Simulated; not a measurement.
## Worked example: self-consistent single point of TiCo (Pm-3m, 2 atoms in the cell) in the unnamed code

Method of the run: PBE, PAW files (plane waves; the unnamed code).

This input was run:

Unnamed-code input:
```yaml
crystal:
  lattice:
    - [2.955054, 0.000000, 0.000000]
    - [0.000000, 2.955054, 0.000000]
    - [0.000000, 0.000000, 2.955054]
  atoms:
    - { symbol: Ti, position: [0.000000, 0.000000, 0.000000], spin: 1.0 }
    - { symbol: Co, position: [0.500000, 0.500000, 0.500000], spin: 3.0 }
basis:
  ecutwfc: 420.0 eV
kpoints:
  mp_grid: { grid: [8, 8, 8] }
hamiltonian:
  xc: pbe
  pseudopotentials: { paw: { folder: ./paw }, kind: paw }
magnetization:
  spin_polarized: true
scf:
  occupations: { method: gaussian, width: 0.1 eV }
output:
  forces: true
  eigenvalues: true
  stress: true
```

Output, abridged:

```
WARN dft: RAYON_NUM_THREADS=1 ignored (pool sized by the plan → 1); use --threads N
Pseudopotentials: kind: paw
Pseudopotential: Ti, paw, valence charge 12
Pseudopotential: Co, paw, valence charge 17
Crystal: 2 atoms, lattice volume = 25.805 Å³
Basis set: ecut = 420 eV, 485 PW (Γ), exchange–correlation on 40×40×40 points (8 copies of the dense FFT grid, shifted against one another)
Bands: 21, of which v1, the nominal top of the filled ones, is band 15 counted from 1 (14 counted from 0)
Symmetry: 48 space group operations
Space group: Pm-3m (ITA 221), of the structure as read, at distance tolerance 3.0e-5 Å
Magnetic group: BNS 221.92 (UNI 1594), of the structure as read, at distance tolerance 3.0e-5 Å
k-points: 35 of 512
Initial density: superposition of atomic densities (chi_scale 0.1, normalization cell)
Starting moments: Σ|m| = 4 μB on 2 of 2 sites
Initial wavefunctions: pseudopotential atomic-orbital guess
Eigensolver: davidson
Functional: x = pbe(κ = 0.804, μ = 0.2195149727645171), c = pbe(β = 0.06672455060314922)
SCF iter   1: F=—  HF=-7627.276936 eV  |F-HF|=—  |Δ(HF+E_count)|=         —  Δρ=1.92e-1 (↑1.92e-1 ↓1.31e-1)  dr2=1.77e0  dr2_m=5.90e0  M=0.988 μB ∫|m|=1.365 μB  β_m=0.30  ethr=3.10e-3  ⟨swp⟩=4.3  Hψ=5449  notcnv=0
Mixer restart at iter 1: flushing history
all-band conjugate gradients solve this SCF's bands
preconditioner: auto → none
SCF iter   2: F=—  HF=-7626.253670 eV  |F-HF|=—  |Δ(HF+E_count)|=    1.02e0  Δρ=1.19e-1 (↑1.13e-1 ↓1.19e-1)  dr2=9.27e-1  dr2_m=2.99e0  M=0.997 μB ∫|m|=1.306 μB  β_m=0.62  ethr=3.10e-3  ⟨swp⟩=2.4  Hψ=2595  notcnv=0  defer=94
SCF iter   3: F=—  HF=-7628.733405 eV  |F-HF|=—  |Δ(HF+E_count)|=    2.48e0  Δρ=1.77e-1 (↑1.77e-1 ↓1.13e-1)  dr2=1.68e1  dr2_m=2.96e-1  M=0.795 μB ∫|m|=1.118 μB  β_m=0.40  ethr=3.10e-3  ⟨swp⟩=3.9  Hψ=3526  notcnv=0  defer=94  recentre
SCF iter   4: F=—  HF=-7626.537318 eV  |F-HF|=—  |Δ(HF+E_count)|=    2.20e0  Δρ=1.37e-2 (↑5.42e-3 ↓1.37e-2)  dr2=1.53e-2  dr2_m=1.92e-2  M=0.932 μB ∫|m|=1.165 μB  β_m=0.47  ethr=3.10e-3  ⟨swp⟩=3.0  Hψ=3675  notcnv=0  defer=88
SCF iter   5: F=—  HF=-7626.596177 eV  |F-HF|=—  |Δ(HF+E_count)|=   5.89e-2  Δρ=7.09e-3 (↑3.13e-3 ↓7.09e-3)  dr2=1.46e-2  dr2_m=1.89e-3  M=0.922 μB ∫|m|=1.132 μB  β_m=0.73  ethr=5.26e-5  ⟨swp⟩=2.0  Hψ=2787  notcnv=0  defer=86
SCF iter   6: F=—  HF=-7626.608372 eV  |F-HF|=—  |Δ(HF+E_count)|=   1.22e-2  Δρ=1.43e-3 (↑6.73e-4 ↓1.43e-3)  dr2=1.89e-4  dr2_m=2.25e-4  M=0.914 μB ∫|m|=1.096 μB  β_m=0.86  ethr=5.04e-5  ⟨swp⟩=2.0  Hψ=2301  notcnv=0  defer=86
SCF iter   7: F=—  HF=-7626.608384 eV  |F-HF|=—  |Δ(HF+E_count)|=   1.13e-5  Δρ=6.74e-4 (↑6.74e-4 ↓3.15e-4)  dr2=1.58e-4  dr2_m=1.10e-5  M=0.915 μB ∫|m|=1.088 μB  β_m=0.93  ethr=6.51e-7  ⟨swp⟩=2.3  Hψ=2229  notcnv=0  defer=86
SCF iter   8: F=—  HF=-7626.608400 eV  |F-HF|=—  |Δ(HF+E_count)|=   1.61e-5  Δρ=2.37e-4 (↑2.37e-4 ↓1.39e-4)  dr2=1.42e-5  dr2_m=5.68e-6  M=0.916 μB ∫|m|=1.086 μB  β_m=0.82  ethr=5.47e-7  ⟨swp⟩=2.1  Hψ=1894  notcnv=0  defer=86
SCF iter   9: F=—  HF=-7626.608400 eV  |F-HF|=—  |Δ(HF+E_count)|=   5.69e-7  Δρ=9.07e-5 (↑9.07e-5 ↓4.05e-5)  dr2=5.33e-7  dr2_m=9.96e-7  M=0.916 μB ∫|m|=1.085 μB  β_m=0.89  ethr=4.91e-8  ⟨swp⟩=2.0  Hψ=2064  notcnv=0  defer=86
SCF iter  10: F=—  HF=-7626.608400 eV  |F-HF|=—  |Δ(HF+E_count)|=   1.11e-8  Δρ=1.18e-5 (↑6.14e-6 ↓1.18e-5)  dr2=6.12e-8  dr2_m=5.53e-9  M=0.916 μB ∫|m|=1.084 μB  β_m=0.95  ethr=1.84e-9  ⟨swp⟩=2.2  Hψ=1889  notcnv=0  defer=86
SCF iter  11: F=-7626.608400 eV  HF=-7626.608400 eV  |F-HF|=5.88e-9  |Δ(HF+E_count)|=   2.68e-8  Δρ=3.39e-6 (↑2.39e-6 ↓3.39e-6)  dr2=7.03e-9  dr2_m=2.72e-10  M=0.916 μB ∫|m|=1.084 μB  ethr=2.11e-10  ⟨swp⟩=6.9  Hψ=5788  notcnv=0
SCF 1 converged in 11 iterations: F = -7626.608400 eV  dr2 = 7.03e-9
SCF converged after 11 iterations
Magnetization: 0.9165 μB (14.9582 up, 14.0418 down)
Absolute magnetization: 1.0923 μB (∫|ρ↑−ρ↓|, with the PAW one-centre terms)
Spin contamination: 0.0674 ħ² per cell (⟨S²⟩ above its minimum at these occupations)
Per-site moments (μB) at R_I (Å): [(-0.012003381574029314, 1.0556501313413635), (0.9861844679116171, 1.0556501313413635)]
Free energy (F): -7626.608400 eV
Harris-Foulkes:  -7626.608400 eV  (|F-HF|=5.88e-9)
Internal energy: -7626.598339 eV  (E = F + TS)
E sigma→0 (E₀):  -7626.603370 eV
Entropy (-TS):   -0.010061 eV (-5.031 meV/atom)
Fermi energy:    17.163541 eV
--- Per-component energies (eV) ---
  E_band       = -389.779013
  E_kinetic    = 575.449901
  E_local      = -3699.284496  (includes V_loc(G=0)·N_el)
  E_nonlocal   = 493.781108
  E_hartree    = 1617.066759
  E_xc         = -209.945140
  E_vxc        = -266.262366  (∫ρ·V_xc dr)
  E_paw        = -2613.194222  (= ΣΔE_a)
  E_vpaw       = -727.591381  (= ΣTr[D̂ρ^β])
  E_aug_tail   = -0.000075  (compensation charges beyond the density's cutoff)
  E_ewald      = -3790.472173
  E_smearing   = -0.010061  (= −TS)
  E_closure    = -0.000000  (closes the sum)
  Σ components = -7626.608400   (vs F -7626.608400, Δ=0.00e0)
--- Forces (eV/Å), atoms counted from 1 ---
  atom   1  Ti    -0.00000000     0.00000000    -0.00000000
  atom   2  Co     0.00000000     0.00000000     0.00000000
  max |Σ_I F_I| component: 2.98e-29 eV/Å
--- Stress (GPa, compression-positive) ---
        6.072589       0.000000       0.000000
        0.000000       6.072589       0.000000
        0.000000      -0.000000       6.072589
  P = ⅓ Tr σ = 6.0726 GPa (60.726 kbar)
  The stress holds the Pulay correction. Without it, at fixed plane waves, as pw.x and ABINIT print it: P = 5.9581 GPa
--- Band table (eV; the first three rows and the last of 70) ---
  k-point 0 ↑: bands = ["-78.6002", "-41.8645", "-41.8645", "-41.8645", "-39.8305", "-15.9350", "-15.9350", "-15.9350", "9.3725", "12.8312", "12.8312", "15.2601", "15.2601", "15.2601", "17.7077", "17.7077", "20.0028", "20.0028", "20.0028", [...]
  k-point 1 ↑: bands = ["-78.5999", "-41.8700", "-41.8641", "-41.8641", "-39.8233", "-15.9852", "-15.9315", "-15.9315", "9.6879", "12.9562", "12.9721", "15.2374", "15.2374", "15.3105", "17.5681", "17.7587", "19.5936", "19.5936", "19.9398", [...]
  k-point 2 ↑: bands = ["-78.5993", "-41.8831", "-41.8633", "-41.8633", "-39.8059", "-16.1051", "-15.9232", "-15.9232", "10.5775", "13.2976", "13.2987", "15.1905", "15.1905", "15.4380", "17.1873", "17.7396", "18.7923", "18.7923", "19.7816", [...]
  k-point 34 ↓: bands = ["-77.4280", "-40.7482", "-40.7482", "-40.7482", "-39.7262", "-16.1894", "-16.1894", "-16.1894", "14.8137", "14.8137", "14.8137", "15.0235", "15.0235", "15.0235", "17.2763", "17.2763", "20.5018", "20.5018", "24.6225", [...]
```

The run converged in 11 iterations.

The starting cell comes from a database of computed structures (which also holds hypothetical and non-ambient phases and stackings), without a prior relaxation at this level. Its lattice was rescaled by a random factor within 2.5 % of one. With one magnetic atom in the cell only a parallel order is possible. With a pressure of about 6 GPa the cell is away from its equilibrium volume at this level. The unnamed code's pressure includes its estimate of the finite-basis (Pulay) stress.
